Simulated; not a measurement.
A geometry from early in the relaxation of a constructed model of the (110) surface of bcc W, a layer of Ga in place of the third plane (bottom of the slab: a bare face, its two planes held).

```yaml
crystal:
  lattice:
    - [2.75768, 0.00000, 0.00000]
    - [-0.91923, 2.59996, 0.00000]
    - [0.00000, 0.00000, 27.00000]
  atoms:
    - { symbol: W, position: [0.50000, 0.50000, 0.30040] }
    - { symbol: W, position: [0.00000, 0.00000, 0.38380] }
    - { symbol: W, position: [0.50000, 0.50000, 0.46301] }
    - { symbol: Ga, position: [0.00000, 0.00000, 0.54231] }
    - { symbol: W, position: [0.50000, 0.50000, 0.62341] }
    - { symbol: W, position: [0.00000, 0.00000, 0.69772] }
```

Set-up: 6 atoms, 10.8 Å thick at the start with caps and adatoms (thin: gaps and levels are the slab's own); mesh 14x14x1; 0.1 eV smearing; dipole correction on; one frame; start symmetry kept, larger cells not searched; no spin, no spin-orbit, no U.

### Question
Which of the free atoms feel forces over three tenths of the largest in PBE, and what are they? Held atoms (counted from 1): 1, 2.

### Answer


```csv
atom,Fx (eV/Å),Fy,Fz
W6,0.00,0.00,1.49
W5,0.00,0.00,-1.25
W3,0.00,0.00,0.79
```
